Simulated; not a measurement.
# By hand: energy of one form of WO3 over another

Consider the energy of one form of WO3 over another. The value is E(A) − E(B), in meV per atom.

A: WO3 (ReO3 type, Pm-3m), 4 atoms in the cell; symmetry holds the atoms at their ideal sites, though static cubic WO3 is unstable to off-centring of W and tilts of the octahedra, so this is an idealised parent structure and not a minimum; this is a cell whose start was taken from, or built on, an entry of a structure database, and that this text hasn't matched to a measured one; spin state with PBE: run without spin.
```yaml
crystal:
  lattice:
    - [3.82614, 0.00000, 0.00000]
    - [0.00000, 3.82614, 0.00000]
    - [0.00000, 0.00000, 3.82614]
  atoms:
    - { symbol: W, position: [0.00000, 0.00000, 0.00000] }
    - { symbol: O, position: [0.00000, 0.00000, 0.50000] }
    - { symbol: O, position: [0.50000, 0.00000, 0.00000] }
    - { symbol: O, position: [0.00000, 0.50000, 0.00000] }
```

B: WO3 (Pbca), 32 atoms in the cell; this is a cell whose start was taken from, or built on, an entry of a structure database, and that this text hasn't matched to a measured one; spin state with PBE: run without spin. Conventional cell: a = 7.5177 Å, b = 7.8792 Å, c = 7.7300 Å, α = 90.00°, β = 90.00°, γ = 90.00°.

The program with PAW potentials; structures come from PBE relaxations, nuclei static, no net charge. The program runs with its PAW set soft_1. Other levels take these structures. The lattices are those relaxed with PBE, so at other levels the solids can be strained, which adds to the spread. Larger cells are relaxed from a start prepared with the learned potential CHGNet, on a coarser mesh till forces fall under 0.03 eV/Å, which some starts already meet. A dispersion term (D3(BJ), or D4 for r2SCAN) was computed beside these levels and is taken off wherever the name lacks it. Space groups of crystals are read within 0.01 Å. Spin-orbit coupling is left out. The d electrons get no Hubbard U.

Total energies of the cells in eV, at zero smearing width. They compare only within one column; the weights balance every element.

```json
[
 {"cell": "A: WO3 (ReO3 type)", "atoms": "4", "weight": "+8", "PBE": "-12089.38318", "LDA": "-11797.44712"},
 {"cell": "B: WO3 (Pbca)", "atoms": "32", "weight": "−1", "PBE": "-96716.26047", "LDA": "-94380.17946"}
]
```

PBE: 8 × (-12089.38318) − (-96716.26047) = 1.195 eV; dividing by 32 atoms gives 37 meV/atom.

LDA: 8 × (-11797.44712) − (-94380.17946) = 0.602 eV; dividing by 32 atoms gives 19 meV/atom.

What follows from the PBE value: Against the thermal energy at 300 K, k_BT = 25.9 meV, the difference of 37.3 meV per atom is 1.4 k_BT. To turn the order at 1000 K, where k_BT = 86.2 meV, the higher one would need 0.43 k_B per atom more entropy.
